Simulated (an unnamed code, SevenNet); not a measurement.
For antifluorite Li2O, the machine-learned potential SevenNet-0 (trained on PBE and PBE+U data) gives:

| Property | Result |
|---|---|
| lattice constant a | 4.659 Å |
| elastic constant C11 | 172 GPa |
| elastic constant C44 | 44.2 GPa |
| Voigt–Reuss–Hill shear modulus | 55.2 GPa |

Q: What does PBE0 in the unnamed code (plane waves, PAW) give for the same quantities?

A: 
- lattice constant a: 4.568 Å (decreases by 2.0 %)
- elastic constant C11: 220 GPa (increases by 28 %)
- elastic constant C44: 62.7 GPa (grows by 42 %)
- Voigt–Reuss–Hill shear modulus: 75.3 GPa (grows by 36 %)

For comparison: lattice constant a 4.573 Å (measured, low temperature, a(T) extrapolated to 0 K; zero-point expansion not removed; as tabulated in Shukla et al. (1998), arXiv:cond-mat/9803380).

Changes are worked out from the printed values.

Unless a cell is named, each level is at its own relaxed cell (SevenNet-0 8.43, PBE0 7.94 Å³/atom).

The unnamed code's density-functional and Hartree–Fock values are scalar-relativistic unless marked +SOC, with PAW data made under PBE.

The unnamed code is an electronic-structure program.
